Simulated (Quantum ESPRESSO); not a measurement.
# Quantum ESPRESSO run on TiPbO3 (Pm-3m, 5 atoms in the cell): self-consistent single point

Method of the run: PBE, PseudoDojo standard norm-conserving (PBE) pseudopotentials (plane waves; Quantum ESPRESSO 7.5).

Input:

```fortran
&CONTROL
 calculation = 'scf'
 outdir = './tmp/'
 pseudo_dir = './'
 tprnfor = .true.
 tstress = .true.
/
&SYSTEM
 ibrav = 1
 celldm(1) = 7.67367701
 nat = 5
 ntyp = 3
 ecutwfc = 85
 occupations = 'smearing'
 smearing = 'gauss'
 degauss = 0.0036749
/
&ELECTRONS
 conv_thr = 1.0d-10
 mixing_beta = 0.5
/
ATOMIC_SPECIES
Ti    47.8670  Ti.upf
Pb   207.2000  Pb.upf
O     15.9990  O.upf
ATOMIC_POSITIONS {alat}
Ti    0.50000000    0.50000000    0.50000000
Pb    0.00000000    0.00000000    0.00000000
O     0.50000000    0.00000000    0.50000000
O     0.00000000    0.50000000    0.50000000
O     0.50000000    0.50000000    0.00000000
K_POINTS {automatic}
4 4 4  0 0 0
```

Output, abridged:

```
     G-vector sticks info
     --------------------
     sticks:   dense  smooth     PW     G-vecs:    dense   smooth      PW
     Sum        1597    1597    465                47937    47937    7497

     bravais-lattice index     =            1
     lattice parameter (alat)  =       7.6737  a.u.
     unit-cell volume          =     451.8669 (a.u.)^3
     number of atoms/cell      =            5
     number of atomic types    =            3
     number of electrons       =        44.00
     number of Kohn-Sham states=           26
     kinetic-energy cutoff     =      85.0000  Ry
     charge density cutoff     =     340.0000  Ry
     scf convergence threshold =      1.0E-10
     mixing beta               =       0.5000
     number of iterations used =            8  plain     mixing
     Exchange-correlation= PBE
                           (   1   4   3   4   0   0   0)

     crystal axes: (cart. coord. in units of alat)
               a(1) = (   1.000000   0.000000   0.000000 )
               a(2) = (   0.000000   1.000000   0.000000 )
               a(3) = (   0.000000   0.000000   1.000000 )

     reciprocal axes: (cart. coord. in units 2 pi/alat)
               b(1) = (  1.000000  0.000000  0.000000 )
               b(2) = (  0.000000  1.000000  0.000000 )
               b(3) = (  0.000000  0.000000  1.000000 )

     ./Ti.upf
     Pseudo is Norm-conserving + core correction, Zval = 12.0
     Using radial grid of 1586 points,  6 beta functions with:

     ./Pb.upf
     Pseudo is Norm-conserving + core correction, Zval = 14.0
     Using radial grid of 1692 points,  8 beta functions with:

     ./O.upf
     Pseudo is Norm-conserving + core correction, Zval =  6.0
     Using radial grid of  936 points,  5 beta functions with:

     atomic species   valence    mass     pseudopotential
     Ti               12.00    47.86700     Ti( 1.00)
     Pb               14.00   207.20000     Pb( 1.00)
     O                 6.00    15.99900     O ( 1.00)

     48 Sym. Ops., with inversion, found

   Cartesian axes

     site n.     atom                  positions (alat units)
         1        Ti     tau(   1) = (   0.5000000   0.5000000   0.5000000  )
         2        Pb     tau(   2) = (   0.0000000   0.0000000   0.0000000  )
         3        O      tau(   3) = (   0.5000000   0.0000000   0.5000000  )
         4        O      tau(   4) = (   0.0000000   0.5000000   0.5000000  )
         5        O      tau(   5) = (   0.5000000   0.5000000   0.0000000  )

     number of k points=    10  Gaussian smearing, width (Ry)=  0.0037
                       cart. coord. in units 2pi/alat
        k(    1) = (   0.0000000   0.0000000   0.0000000), wk =   0.0312500
        k(    2) = (   0.0000000   0.0000000   0.2500000), wk =   0.1875000
        k(    3) = (   0.0000000   0.0000000  -0.5000000), wk =   0.0937500
   [... 7 lines left out ...]

     Dense  grid:    47937 G-vectors     FFT dimensions: (  45,  45,  45)

     Initial potential from superposition of free atoms

     starting charge      43.9963, renormalised to      44.0000

     Self-consistent Calculation

     iteration #  1     ecut=    85.00 Ry     beta= 0.50
     Davidson diagonalization with overlap
     ethr =  1.00E-02,  avg # of iterations =  1.9

     total energy              =    -357.14867378 Ry
     estimated scf accuracy    <       2.18115831 Ry

     iteration #  2     ecut=    85.00 Ry     beta= 0.50
     Davidson diagonalization with overlap
     ethr =  4.96E-03,  avg # of iterations =  5.7

     total energy              =    -356.00670154 Ry
     estimated scf accuracy    <      12.22738868 Ry

     iteration #  3     ecut=    85.00 Ry     beta= 0.50
     Davidson diagonalization with overlap
     ethr =  4.96E-03,  avg # of iterations =  4.7

     total energy              =    -358.08479156 Ry
     estimated scf accuracy    <       0.43014563 Ry

   [... 13 blocks of this kind left out ...]

     iteration # 17     ecut=    85.00 Ry     beta= 0.50
     Davidson diagonalization with overlap
     ethr =  1.70E-11,  avg # of iterations =  7.1

     total energy              =    -358.05294531 Ry
     estimated scf accuracy    <       0.00000007 Ry

     iteration # 18     ecut=    85.00 Ry     beta= 0.50
     Davidson diagonalization with overlap
     ethr =  1.70E-11,  avg # of iterations =  5.6

     End of self-consistent calculation

          k = 0.0000 0.0000 0.0000 (  6031 PWs)   bands (ev):

   -47.5207 -23.7161 -23.7161 -23.7161  -7.8037  -6.8990  -6.8990  -6.0448
    -6.0448  -6.0448  -5.8897  -5.8897   3.5198   6.1047   6.1047   6.1047
     8.3876   8.3876   8.3876   8.7181   8.7181   8.7181  11.1768  11.1768
    11.1768  12.9638

          k = 0.0000 0.0000 0.2500 (  5995 PWs)   bands (ev):

   -47.5203 -23.7361 -23.7154 -23.7154  -7.5929  -6.8363  -6.8083  -6.0595
    -6.0595  -6.0437  -5.9880  -5.8878   2.9434   6.0881   6.3317   6.3317
     7.8217   7.8217   8.2715   8.4687   8.6924   8.6924  11.1816  11.9691
    11.9691  12.9660

   [... 8 blocks of this kind left out ...]

     the Fermi energy is    10.2610 ev

!    total energy              =    -358.05294532 Ry
     estimated scf accuracy    <          3.5E-11 Ry
     smearing contrib. (-TS)   =      -0.00000000 Ry
     internal energy E=F+TS    =    -358.05294532 Ry

     The total energy is F=E-TS. E is the sum of the following terms:
     one-electron contribution =     -86.78173267 Ry
     hartree contribution      =      70.86963781 Ry
     xc contribution           =     -81.32481499 Ry
     ewald contribution        =    -260.81603546 Ry

     convergence has been achieved in  18 iterations

     Forces acting on atoms (cartesian axes, Ry/au):

     atom    1 type  1   force =     0.00000000    0.00000000    0.00000000
   [... zero for the other atoms too ...]

     Total force =     0.000000     Total SCF correction =     0.000000

          total   stress  (Ry/bohr**3)                   (kbar)     P=     -107.19
  -0.00072868   0.00000000   0.00000000         -107.19        0.00        0.00
   0.00000000  -0.00072868   0.00000000            0.00     -107.19        0.00
   0.00000000   0.00000000  -0.00072868            0.00        0.00     -107.19

   JOB DONE.
```

The run converged in 18 iterations. This is the cubic, paraelectric phase of PbTiO3, which is stable only at high temperature; the ground state is tetragonal and ferroelectric. The forces vanish by symmetry, which doesn't show that the structure is stable.

The starting cell comes from a database of computed structures (which also holds hypothetical and non-ambient phases and stackings), without a prior relaxation at this level. Its lattice was rescaled by a random factor within 2.5 % of one. With a pressure of about -11 GPa the cell is away from its equilibrium volume at this level.

Cost on one core of a shared machine: roughly 50 s.
